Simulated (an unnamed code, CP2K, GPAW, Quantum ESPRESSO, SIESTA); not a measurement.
# Code comparison for PNO (P1, 6 atoms in the cell)

Self-consistent single point, at a second geometry (atoms moved at random). First geometry:

```yaml
crystal:
  lattice:
    - [-2.22378, 2.38856, 3.50218]
    - [2.22378, -2.38856, 3.50218]
    - [2.22378, 2.38856, -3.50218]
  atoms:
    - { symbol: P, position: [0.61083, 0.86083, 0.75000] }
    - { symbol: P, position: [0.88917, 0.63917, 0.25000] }
    - { symbol: N, position: [0.75000, 0.89204, 0.14204] }
    - { symbol: N, position: [0.25000, 0.60796, 0.35796] }
    - { symbol: O, position: [0.87288, 0.75000, 0.62288] }
    - { symbol: O, position: [0.62712, 0.25000, 0.87712] }
```

Second geometry:
```
PNO
1.0
   -2.22378     2.38856     3.50218
    2.22378    -2.38856     3.50218
    2.22378     2.38856    -3.50218
P N O
2 2 2
Direct
  0.61862   0.86284   0.75599
  0.88569   0.62985   0.24206
  0.73055   0.88211   0.12493
  0.25436   0.62594   0.36191
  0.87865   0.74319   0.63830
  0.63214   0.25606   0.87681
```

Shared settings, as the unnamed code writes them: kpoints.mp_grid.grid = 5 5 5; scf.occupations.method = fixed. Potentials and cutoffs stand in the table.

```json
[
 {"code": "Quantum ESPRESSO", "model": "LDA (PZ), GBRV 1.5 ultrasoft (LDA) pseudopotentials", "ΔF from the first geometry (meV/atom)": "39.1", "pressure (GPa)": "1.67", "largest force (eV/Å)": "3.262", "gap on the mesh (eV)": "4.959", "cutoff": "40 Ry"},
 {"code": "CP2K", "model": "LDA (Pade form), GPW, DZVP-MOLOPT-SR-GTH basis, GTH-PADE potentials (GTH_POTENTIALS)", "ΔF from the first geometry (meV/atom)": "38.5", "pressure (GPa)": "1.59", "largest force (eV/Å)": "3.200", "gap on the mesh (eV)": "4.904", "cutoff": "grid 450 Ry"},
 {"code": "unnamed code", "model": "LDA (PW92), PAW files made with PBE", "ΔF from the first geometry (meV/atom)": "39.2", "pressure (GPa)": "0.47", "largest force (eV/Å)": "3.222", "gap on the mesh (eV)": "4.949", "cutoff": "default"},
 {"code": "SIESTA", "model": "LDA PW92, numerical atomic orbitals DZP, PseudoDojo LDA standard norm-conserving potentials (rewritten from UPF to PSML)", "ΔF from the first geometry (meV/atom)": "40.5", "pressure (GPa)": "3.41", "largest force (eV/Å)": "3.538", "gap on the mesh (eV)": "4.832", "cutoff": "grid 350 Ry"},
 {"code": "GPAW", "model": "LDA (Perdew-Wang 92), GPAW PAW datasets LDA (gpaw-data 1.0.1)", "ΔF from the first geometry (meV/atom)": "40.3", "pressure (GPa)": "–", "largest force (eV/Å)": "3.383", "gap on the mesh (eV)": "4.952", "cutoff": "950 eV"}
]
```

Size of the force on each atom (eV/Å): Sizes of forces hide their directions.

```
code                 P1     P2     N3     N4     O5     O6
----------------  -----  -----  -----  -----  -----  -----
Quantum ESPRESSO  1.823  2.785  3.262  0.857  2.260  1.639
CP2K              1.745  2.928  3.200  0.853  2.202  1.640
unnamed           1.805  2.751  3.222  0.846  2.248  1.604
SIESTA            1.850  2.961  3.538  1.031  2.298  1.803
GPAW              1.861  2.979  3.383  0.914  2.352  1.782
```

A dash marks a value that a program does not give, or that is left out as unsure.

Gaps are read on the mesh.

The spread over the programs that give each value: ΔF from the first geometry within 2.0 meV/atom; pressure within 2.94 GPa; largest force within 0.338 eV/Å; gap on the mesh within 0.127 eV.

CP2K and SIESTA use small atom-centred bases, whose incompleteness enters pressures, forces and empty levels differently from a plane-wave cutoff. The unnamed code's pressure is given at a fixed set of plane waves, as the other plane-wave codes print theirs; with its correction for the finite basis it is 0.94 GPa (the shift of 0.48 GPa shows how far the cutoff is from converged). The pressure of GPAW is left out: its cutoff lies under the one at which its stress was checked. The same LDA comes in different parametrisations, which differ slightly. In the pressure, SIESTA (by 2.34) lies more than 1 GPa from the median of the plane-wave programs.

The starting cell comes from a database of computed structures (which also holds hypothetical and non-ambient phases and stackings), without a prior relaxation at this level. For this run, on top of that: atoms moved at random.

Keys are those of the unnamed code.
